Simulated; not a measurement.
**MgS (F-43m, No. 216; start mp-13032; metastable phase)**

Calculation: PBE0 form with 20 % exact exchange (plane waves, PAW).

Settings: plane-wave cutoff 460 eV, 8×8×8 k mesh, Fermi–Dirac smearing 0.01 eV, scalar-relativistic PAW data made under PBE.

Cell (relaxed with PBEsol):

```xyz
2
Lattice="0.0000 2.8259 2.8259 2.8259 0.0000 2.8259 2.8259 2.8259 0.0000" Properties=species:S:1:pos:R:3 pbc="T T T"
Mg     0.0000     0.0000     0.0000
S      1.4129     1.4129     1.4129
```

```json
{
 "band_gap": "4.88 eV (on the SCF k mesh) (direct)"
}
```

Note: cell and atoms aren't relaxed at this level (pressure 0.5 GPa).

Static lattice: no zero-point or thermal effects.

Cost on a shared machine: roughly 100 core-seconds.

A start named mp-… is a Materials Project structure, which can be a computed phase never made.

The program is a code for electronic structure.
